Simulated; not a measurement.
PBE against r2SCAN: GaN, pressure 0.3 GPa

Take GaN in the zinc blende structure (space group F-43m, No. 216; a = 4.549 Å) as the base.

(Cell as relaxed with PBE.)

Levels (PAW): PBE (420 eV, no spin-orbit coupling); r2SCAN (500 eV, no SOC).

Each level relaxes its own structure.

```json
[
 {"base": "volume per atom", "PBE": "11.76 Å³", "r2SCAN": "11.37 Å³"},
 {"base": "lattice parameter a", "PBE": "4.549 Å", "r2SCAN": "4.498 Å"},
 {"base": "band gap", "PBE": "1.54 eV", "r2SCAN": "2.17 eV"}
]
```

The change: cell and atoms relaxed at a pressure of 0.3 GPa.

```csv
quantity,PBE,r2SCAN
electron mass,0.14 mₑ (at Γ),…
lattice parameter a,4.546 Å,…
shift of the gap caused by the change,+0.01 eV,…
band gap,1.55 eV,…
```

### Question
What does r2SCAN give?

### Answer

- electron mass, r2SCAN: 0.17 mₑ (at Γ)
- lattice parameter a, r2SCAN: 4.496 Å
- shift of the gap caused by the change, r2SCAN: +0.01 eV
- band gap, r2SCAN: 2.18 eV

PBE's lattice parameter a lies 0.050 Å above r2SCAN's (1.1 %); PBE's band gap lies 0.63 eV below r2SCAN's; the two agree on the shift of the gap caused by the change. Neither level is exact; r2SCAN is the comparison here, not a measurement.

Load acts through the strain it causes; cell and atoms are relaxed under it. Effective masses come from finite differences of ±0.01 Å⁻¹. Stability against distortions was not tested. This is not the structure that GaN has at room temperature and ambient pressure.
